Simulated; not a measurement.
# LiNbO3 under a change: pressure 10 GPa

The parent structure is ilmenite-type LiNbO$_{3}$ (space group R-3, No. 148; a = 5.195 Å, c = 14.179 Å (hexagonal axes)), not the usual ferroelectric phase (R3c).

Modification: a hydrostatic pressure of 10 GPa.

Method: Kohn–Sham DFT with the PBEsol functional, run with PAW and 420 eV plane waves, scalar-relativistic without spin-orbit coupling. Settings: 8×8×8 k-points, 0.05 eV Fermi–Dirac smearing.

```json
[
 {"quantity": "volume per atom", "base": "11.05 Å³", "changed": "10.03 Å³", "shift": "-1.02 Å³"},
 {"quantity": "density", "base": "4.44 g/cm³", "changed": "4.90 g/cm³", "shift": "+0.452 g/cm³"},
 {"quantity": "lattice parameter a", "base": "9.818 bohr", "changed": "9.612 bohr", "shift": "-0.206 bohr"},
 {"quantity": "c/a ratio", "base": "2.729", "changed": "2.640", "shift": "-0.089"},
 {"quantity": "enthalpy H = E + PV relative to the base's energy", "base": "–", "changed": "+0.65 eV/atom", "shift": "–"},
 {"quantity": "band gap", "base": "3.98 eV", "changed": "3.91 eV", "shift": "-0.07 eV"},
 {"quantity": "smallest direct gap", "base": "3.98 eV", "changed": "3.93 eV", "shift": "-0.056 eV"},
 {"quantity": "width of the top valence band", "base": "0.32 eV", "changed": "0.32 eV", "shift": "0.00 eV"}
]
```

Final structure:

```yaml
crystal:
  lattice:
    - [2.54322, 1.46833, 4.47580]
    - [-2.54322, 1.46833, 4.47580]
    - [0.00000, -2.93666, 4.47580]
  atoms:
    - { symbol: Li, position: [0.35751, 0.35751, 0.35751] }
    - { symbol: Li, position: [0.64249, 0.64249, 0.64249] }
    - { symbol: Nb, position: [0.14222, 0.14222, 0.14222] }
    - { symbol: Nb, position: [0.85778, 0.85778, 0.85778] }
    - { symbol: O, position: [0.22994, 0.55940, 0.95329] }
    - { symbol: O, position: [0.77006, 0.44060, 0.04671] }
    - { symbol: O, position: [0.55940, 0.95329, 0.22994] }
    - { symbol: O, position: [0.44060, 0.04671, 0.77006] }
    - { symbol: O, position: [0.95329, 0.22994, 0.55940] }
    - { symbol: O, position: [0.04671, 0.77006, 0.44060] }
```

Cost of the whole job for the changed cell (relaxation, final SCF and bands): about 4 core-minutes (a rough figure).

Load acts through the strain it causes; cell and atoms are relaxed under it. Whether these cells are dynamically stable was not tested. No other phases were tried under pressure.
